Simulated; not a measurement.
A structure of (NaI)7/(KCl)7 rock salt (110) superlattice on NaI off equilibrium:

```yaml
crystal:
  lattice:
    - [4.61741, 0.00000, 0.00000]
    - [0.00000, 6.53000, 0.00000]
    - [0.00000, 0.00000, 31.69076]
  atoms:
    - { symbol: Na, position: [0.00000, 0.00000, 0.00000] }
    - { symbol: I, position: [0.00000, 0.50000, 0.00000] }
    - { symbol: Na, position: [0.50000, 0.50000, 0.07285] }
    - { symbol: I, position: [0.50000, 0.00000, 0.07285] }
    - { symbol: Na, position: [0.00000, 0.00000, 0.14570] }
    - { symbol: I, position: [0.00000, 0.50000, 0.14570] }
    - { symbol: Na, position: [0.50000, 0.50000, 0.21855] }
    - { symbol: I, position: [0.50000, 0.00000, 0.21855] }
    - { symbol: Na, position: [0.00000, 0.00000, 0.29140] }
    - { symbol: I, position: [0.00000, 0.50000, 0.29140] }
    - { symbol: Na, position: [0.50000, 0.50000, 0.36426] }
    - { symbol: I, position: [0.50000, 0.00000, 0.36426] }
    - { symbol: Na, position: [0.00000, 0.00000, 0.43711] }
    - { symbol: I, position: [0.00000, 0.50000, 0.43711] }
    - { symbol: K, position: [0.50000, 0.50000, 0.50853] }
    - { symbol: Cl, position: [0.50000, 0.00000, 0.50853] }
    - { symbol: K, position: [0.00000, 0.00000, 0.57854] }
    - { symbol: Cl, position: [0.00000, 0.50000, 0.57854] }
    - { symbol: K, position: [0.50000, 0.50000, 0.64855] }
    - { symbol: Cl, position: [0.50000, 0.00000, 0.64855] }
    - { symbol: K, position: [0.00000, 0.00000, 0.71855] }
    - { symbol: Cl, position: [0.00000, 0.50000, 0.71855] }
    - { symbol: K, position: [0.50000, 0.50000, 0.78856] }
    - { symbol: Cl, position: [0.50000, 0.00000, 0.78856] }
    - { symbol: K, position: [0.00000, 0.00000, 0.85857] }
    - { symbol: Cl, position: [0.00000, 0.50000, 0.85857] }
    - { symbol: K, position: [0.50000, 0.50000, 0.92857] }
    - { symbol: Cl, position: [0.50000, 0.00000, 0.92857] }
```

All values below come from PBE (plane waves to 420 eV, PAW). Scalar-relativistic, without spin–orbit coupling. Its k-point mesh 5×4×1, Fermi–Dirac width 0.01 eV.

Q: What forces act on the atoms (eV/Å, in the order given), and what is the pressure?

A: 
| atom | Fx | Fy | Fz |
|---|---|---|---|
| Na1 | 0.000 | 0.000 | -0.234 |
| I2 | 0.000 | 0.000 | 0.598 |
| Na3 | 0.000 | 0.000 | -0.002 |
| I4 | 0.000 | 0.000 | -0.024 |
| Na5 | 0.000 | 0.000 | 0.002 |
| I6 | 0.000 | 0.000 | 0.004 |
| Na7 | 0.000 | 0.000 | 0.000 |
| I8 | 0.000 | 0.000 | 0.000 |
| Na9 | 0.000 | 0.000 | -0.002 |
| I10 | 0.000 | 0.000 | -0.004 |
| Na11 | 0.000 | 0.000 | 0.002 |
| I12 | 0.000 | 0.000 | 0.024 |
| Na13 | 0.000 | 0.000 | 0.234 |
| I14 | 0.000 | 0.000 | -0.598 |
| K15 | 0.000 | 0.000 | 0.617 |
| Cl16 | 0.000 | 0.000 | -0.260 |
| K17 | 0.000 | 0.000 | -0.019 |
| Cl18 | 0.000 | 0.000 | 0.001 |
| K19 | 0.000 | 0.000 | 0.000 |
| Cl20 | 0.000 | 0.000 | 0.000 |
| K21 | 0.000 | 0.000 | 0.000 |
| Cl22 | 0.000 | 0.000 | 0.000 |
| K23 | 0.000 | 0.000 | 0.000 |
| Cl24 | 0.000 | 0.000 | 0.000 |
| K25 | 0.000 | 0.000 | 0.019 |
| Cl26 | 0.000 | 0.000 | -0.001 |
| K27 | 0.000 | 0.000 | -0.617 |
| Cl28 | 0.000 | 0.000 | 0.260 |

Pressure: -0.06 GPa.
